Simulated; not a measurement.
## CO on the 1x1 (100) surface of rock-salt TiN (cut with top plane N + Ti), one in a 1x1 cell, started at the site 'top Ti'

Host crystal: rock-salt TiN, a metal or without a clear band gap (PBE).

Calculation: PBE (plane waves to 420 eV, PAW).

Slab: 10 atoms, 6.5 Å thick at the start under the adsorbate (thin: gaps and levels are the slab's own); k 10x10x1, smearing 0.1 eV, dipole-corrected; 4 atoms held, the rest relaxed; held to the start's symmetry, so lower structures may exist; no spin, no spin-orbit, no U, no dispersion correction. At the end it is bonded to Ti. In PBE it is, or lies within 0.03 eV of, the lowest of the starts that converged.

```
Item                                                                                                                    Result
--------------------------------------------------------------------------------------  --------------------------------------
adsorption energy against CO(g)                                                                                       -0.52 eV
work function of the top face                                                                                          4.63 eV
change of the work function                                                                                            1.81 eV
change of the step from the bottom to the top vacuum level, against the clean slab                                     1.69 eV
energy released by relaxation                                                                                          0.46 eV
height of the binding atom over the mean of the host atoms within 0.3 Å of the top one                                 2.191 Å
nearest host atoms of the binding atom                                                          Ti at 2.17 Å, four N at 3.06 Å
largest move of a host atom                                                                                             0.14 Å
cost                                                                                           around 2.9 core-minutes (rough)
```

A negative adsorption energy means that the adsorbate is more stable on the surface than in its reference.
